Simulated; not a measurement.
How a calculation on Al2ZnSe4 (I-4, 7 atoms in the cell) responds to its settings

```
CELL_PARAMETERS angstrom
     -2.68436     2.68436     5.31702
      2.68436    -2.68436     5.31702
      2.68436     2.68436    -5.31702
ATOMIC_POSITIONS crystal
  Zn 0.00000 0.00000 0.00000
  Al 0.75000 0.25000 0.50000
  Se 0.38000 0.39000 0.51000
  Se 0.61000 0.12000 0.99000
  Se 0.88000 0.87000 0.49000
  Se 0.13000 0.62000 0.01000
  Al 0.50000 0.50000 0.00000
```

Base run A: PBEsol, default PAW files made with PBE, self-consistent single point.

Its settings: kpoints.mp_grid.grid = 5 5 5; kpoints.mp_grid.shift = 0.5 0.5 0.5; hamiltonian.xc = pbesol; hamiltonian.pseudopotentials = {kind: paw} (the program's default PAW files); scf.occupations.method = cold; scf.occupations.width = 0.136 eV.

The starting cell comes from a database of published, mostly measured structures (it also holds non-ambient and calculated ones), without a prior relaxation at this level. Its lattice was rescaled by a random factor within 2.5 % of one. In the base run, with a pressure of about 8 GPa the cell is away from its equilibrium volume at this level. The program's pressure includes its estimate of the finite-basis (Pulay) stress. Another mesh or the band path of this cell gives a smaller gap, so the gap given below is not converged in the mesh.

Runs:
- B: magnetization.noncollinear: default → true; magnetization.spin_orbit: default → true [PBEsol with spin-orbit coupling]
- C: hamiltonian.pseudopotentials: {kind: paw} (the program's default PAW files) → {kind: paw_fr}; magnetization.noncollinear: default → true; magnetization.spin_orbit: default → false
- D: hamiltonian.xc: pbesol → lda; magnetization.noncollinear: default → true; magnetization.spin_orbit: default → true [LDA (PW92) with spin-orbit coupling]

| run | pressure (GPa) | largest force (eV/Å) | gap on the mesh (eV) |
|---|---|---|---|
| A | 7.51 | 0.908 | 2.624 |
| B | 7.52 | 0.908 | 2.520 |
| C | 7.51 | 0.908 | 2.624 |
| D | 5.31 | 0.791 | 2.484 |

Run B against A: The pressure hardly changes (7.51 to 7.52 GPa), the largest force stays at 0.908 eV/Å and the gap on the mesh goes from 2.624 to 2.520 eV.

Run D against A: The pressure goes from 7.51 to 5.31 GPa, the largest force goes from 0.908 to 0.791 eV/Å and the gap on the mesh goes from 2.624 to 2.484 eV.

Run C against A: The pressure stays at 7.51 GPa, the largest force stays at 0.908 eV/Å and the gap on the mesh stays at 2.624 eV.

Keys are those of the program.
